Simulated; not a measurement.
Defect migration in bcc W: Ta-vacancy pair (Ta on one host W site, one W site vacant), neutral cell. The step: one W atom jumps into the vacancy from a nearby W site (Ta-vacancy distance between ideal sites 2.76 → 4.50 Å); the atom moves 2.69 Å along (-0.49, 0.49, -0.48) of the unit cell; the moving atom starts with neighbours 2 W at 2.73, W at 2.74, 2 W at 2.76, W at 2.77, W at 2.78, W at 3.14, 2 W at 3.16, 2 W at 3.20, W at 3.23 Å and ends with Ta at 2.78; W at 2.72, W at 2.74, 3 W at 2.76, W at 2.78, W at 3.12, W at 3.14, W at 3.17, W at 3.19, W at 3.22, W at 3.25 Å. A PBE band (plane-wave PAW, a 2×2×3 k-point mesh shifted by half a step, 36 host sites, 37 SCF runs with any check of the saddle's order, static, no finite-size correction) gives a forward barrier of 1.57 eV. The saddle point's order was not checked. Forms of the defect that were not tried may lie lower.

Single points at the band's start and saddle point can refine it. Rough cost of one point, in units of the band's mean SCF on the same machine:

```csv
Level,Cost of one point
"PBE, a 3×3×5 k-point mesh shifted by half a step",about 2
"r2SCAN at 500 eV, a 2×2×3 k-point mesh shifted by half a step",about 3
```

### Question
Which of these move the barrier by more than 0.1 eV, and how far does each move it?

### Answer
PBE, a 3×3×5 k-point mesh shifted by half a step: +0.08 eV; r2SCAN at 500 eV, a 2×2×3 k-point mesh shifted by half a step: +0.16 eV. Each functional is compared with PBE at the same k-points.

The program is a quantum-chemistry and plane-wave code.
